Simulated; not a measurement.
Base system: BeBr₂ (space group P4_2/mnm, No. 136; a = 7.254 Å, c = 3.315 Å; a hypothetical phase, not in the database extracts checked; made of chains).

Structures relaxed with PBE/PAW, no spin-orbit coupling.

Base:

Simulated powder pattern, Mo Kα, λ = 0.71073 Å (kinematic, ideal powder, no thermal factors, no anomalous dispersion; the 14 strongest lines at most, above 2 %, up to 2θ = 40°):

```json
[
 {"2θ (°)": "7.95", "I/Imax (%)": "35", "hkl": "(110)"},
 {"2θ (°)": "11.25", "I/Imax (%)": "11", "hkl": "(200)"},
 {"2θ (°)": "12.58", "I/Imax (%)": "100", "hkl": "(210)"},
 {"2θ (°)": "13.54", "I/Imax (%)": "39", "hkl": "(101)"},
 {"2θ (°)": "14.67", "I/Imax (%)": "52", "hkl": "(111)"},
 {"2θ (°)": "17.82", "I/Imax (%)": "18", "hkl": "(310)"},
 {"2θ (°)": "20.18", "I/Imax (%)": "37", "hkl": "(221)"},
 {"2θ (°)": "20.96", "I/Imax (%)": "43", "hkl": "(301)"},
 {"2θ (°)": "23.99", "I/Imax (%)": "14", "hkl": "(330)"},
 {"2θ (°)": "27.86", "I/Imax (%)": "22", "hkl": "(212)"},
 {"2θ (°)": "28.24", "I/Imax (%)": "14", "hkl": "(421)"},
 {"2θ (°)": "30.59", "I/Imax (%)": "12", "hkl": "(520)"},
 {"2θ (°)": "31.02", "I/Imax (%)": "13", "hkl": "(431)"},
 {"2θ (°)": "31.55", "I/Imax (%)": "17", "hkl": "(511)"}
]
```

It is then changed as follows: full substitution Be → Mg; the structure is relaxed again.

Question: Where do the lines fall after the change?

Answer: 
Simulated powder pattern, Mo Kα, λ = 0.71073 Å (kinematic, ideal powder, no thermal factors, no anomalous dispersion; the 14 strongest lines at most, above 2 %, up to 2θ = 40°):

```csv
2θ (°),I/Imax (%),hkl
8.89,14,(110)
12.58,29,(200)
13.63,100,(111)
14.07,43,(210)
17.48,23,(211)
17.83,17,(220)
20.71,14,(002)
21.60,39,(301)
22.51,14,(311)
25.07,12,(321)
25.13,17,(212)
26.11,18,(410)
33.56,17,(412)
35.93,13,(521)
```

The indices refer to each structure's own conventional cell; one index is shown for lines that coincide.

Stability against distortions was not tested. As relaxed here, MgBr2 is a hypothetical phase, not in the database extracts checked. On relaxing, MgBr2 kept the space group but left the parent's chain structure: each Mg has six Br neighbours and each Br three Mg, a three-dimensional rutile-type network. No dispersion term is included, so the spacings between the chains of the BeBr2 base can come out too wide.
